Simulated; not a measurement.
**(Al,In)As: Al₅In₃As₈**

A 32-atom cell of (Al,In)As started in the zinc blende structure, site fractions Al 0.625, In 0.375, short-range order -0.02 among the nearest mixed sites of the first mixed sublattice (0 is random, a negative value favours unlike neighbours), space group Fmm2 at the end, an ordered arrangement that its symmetry holds.

The mixing enthalpy is taken against the end members in the zinc blende type, relaxed in the same cell and mesh.

Values marked by level come from PBE (plane waves to 420 eV, PAW); PBE with spin-orbit coupling (plane waves to 420 eV, PAW). Geometries and values that name no level are of the first. Values not marked SOC have no spin–orbit coupling; PBE gaps are too small against experiment. Its k-point mesh 3×3×3, Fermi–Dirac width 0.01 eV.

volume per atom: 25.55 Å³
Al–As bonds (within 1.22 times the sum of covalent radii): 2.494 Å on average, from 2.471 to 2.527 (40)
As–In bonds (within 1.22 times the sum of covalent radii): 2.653 Å on average, from 2.636 to 2.677 (24)
mixing enthalpy per site of the mixed sublattice: 23 meV
departure of the mean lattice parameter from Vegard's line: -0.2 %
PBE gap over the mesh and listed points off it: 0.77 eV
PBE+SOC gap over the mesh and listed points off it: 0.69 eV

```xyz
32
Lattice="-5.8887 5.8915 5.8874 5.8926 -5.8922 5.8921 5.8875 5.8910 -5.8882" Properties=species:S:1:pos:R:3 pbc="T T T"
Al     5.8730     3.0013    -2.9236
Al     5.8210    -0.0027    -0.0186
In     5.9206    -2.9453     2.9190
Al     3.0163     5.8896    -2.9203
Al     0.0732     0.0113     0.0734
Al     2.9755     2.9073    -0.0263
Al     2.8759     0.0103     2.8759
In     5.9231     2.9457     2.9216
In     2.9185    -2.9456     5.9205
In     0.0243     5.8912     0.0241
Al    -0.0264     2.9078     2.9754
In     2.9243     5.8906     2.9242
Al    -0.0186    -0.0022     5.8212
In     2.9213     2.9454     5.9226
Al    -2.9203     5.8898     3.0160
Al    -2.9240     3.0012     5.8726
As     1.4129    -1.3974     4.3379
As     7.3645     1.2639     1.4770
As     1.6491     4.4108    -1.4733
As    -1.4874     1.4980     4.4371
As     1.4747     1.5363     1.4749
As     4.4227     4.4098     1.3007
As     4.3265     1.3873     4.3263
As    -4.3513     4.4946     4.5000
As    -1.4736     4.4108     1.6487
As     1.4742     7.5753     1.4744
As     1.3005     4.4101     4.4227
As     4.5153    -4.5035     4.5154
As     1.4766     1.2645     7.3649
As     4.4999     4.4940    -4.3512
As     4.4374     1.4979    -1.4874
As     4.3377    -1.3979     1.4129
```
